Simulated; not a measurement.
A geometry from early in the relaxation of a constructed model of the (111) surface of fcc Ni, ferromagnetic, from a spin-polarised start, a pseudomorphic layer of V in the host's stacking (bottom of the slab: a bare face, its two planes held).

```xyz
7
Lattice="2.4886 0.0000 0.0000 -1.2443 2.1552 0.0000 0.0000 0.0000 29.0000" Properties=species:S:1:pos:R:3 pbc="T T T"
Ni     0.0000     1.4368     8.1664
Ni     1.2443     0.7184    10.1984
Ni     0.0000     0.0000    12.2404
Ni     0.0000     1.4368    14.2858
Ni     1.2443     0.7184    16.3379
Ni     0.0000     0.0000    18.3974
V      0.0000     1.4368    20.6387
```

Model: 7-atom slab, 12.7 Å thick at the start, 17x17x1 mesh, Fermi-Dirac 0.1 eV, dipole correction, one frame; start symmetry kept, larger cells not searched; spin-polarised, no spin-orbit, no U.

### Question
Which of the free atoms feel forces over three tenths of the largest in PBE, and what are they? Held atoms (counted from 1): 1, 2.

### Answer


```
atom  Fx (eV/Å)    Fy     Fz
----  ---------  ----  -----
V7         0.00  0.00  -0.63
Ni6        0.00  0.00   0.59
```
